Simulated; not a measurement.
KNbO3: point defects

The reference is a 15-atom supercell of KNbO3 in the cubic perovskite structure (space group Pm-3m, No. 221; a = 3.9963 Å) at its relaxed geometry.

One neutral defect a cell, atoms relaxed at fixed cell.

All numbers come from plane-wave PAW DFT at the r2SCAN level (unnamed code 500 eV), no SOC, earlier PAW set.

```tsv
case	pressure	largest displacement of a host atom from its site in the perfect cell
perfect supercell	0.0 GPa	–
Zr on a Nb site	…	…
K vacancy	-0.7 GPa	0.17 Å
Te on a O site, symmetric start	26.1 GPa	0.53 Å
```

Problem. Complete the table.

Solution. 
- Zr on a Nb site, pressure: 9.1 GPa
- Zr on a Nb site, largest displacement of a host atom from its site in the perfect cell: 0.06 Å

Other magnetic orders, which the real material may have, were not ruled out. The cell is small, so the values are those of an ordered compound at a high defect concentration; dilute-limit values will differ. The mesh was chosen for an insulator and is coarse for the gapless case. Defects with a symmetric start kept the site's symmetry and may sit on a saddle; the others started slightly shaken. Starting moments died away, wholly or in part, for Zr on a Nb site and Te on a O site; another magnetic solution may exist. No Hubbard U is applied, and correlation can decide whether such a compound is a metal. Many cubic perovskites are stable only at high temperature; tilts and polar distortions were not tested. This is not the structure that KNbO3 has at room temperature and ambient pressure.
